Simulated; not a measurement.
# A computed series for Hf3N4: pressure series

Base system: Hf3N4 (space group I-43d, No. 220; a = 6.734 Å).

Cell and atoms are relaxed at each pressure.

Level of theory: PBE, no spin-orbit coupling.

```csv
pressure (GPa),volume per atom (Å³/atom)
-2,11.017
-1,10.961
0,10.907
0.3,10.893
0.7,?
1.5,10.832
5,10.670
7.5,10.566
10,10.469
```

**Question.** Fit the third-order Birch–Murnaghan form P(V) = (3B₀/2)[(V₀/V)^(7/3) − (V₀/V)^(5/3)]·[1 + (3/4)(B₀′ − 4)((V₀/V)^(2/3) − 1)] (squares taken in P) to the rows shown and predict the withheld row.

**Answer.** Least squares on the printed values gives V₀ = 10.908 Å³/atom, B₀ = 209 GPa, B₀′ = 7.5; this predicts 10.872 Å³/atom, and the run gives 10.872 Å³/atom, in agreement. The fitted B₀′ is unusually high for a hard nitride: small errors in the computed stress can distort it, so it serves here to interpolate and is not a reliable property of Hf3N4.

Load acts through the strain it causes; cell and atoms are relaxed under it. No phonon test of stability was made. No other phases were tried under pressure.
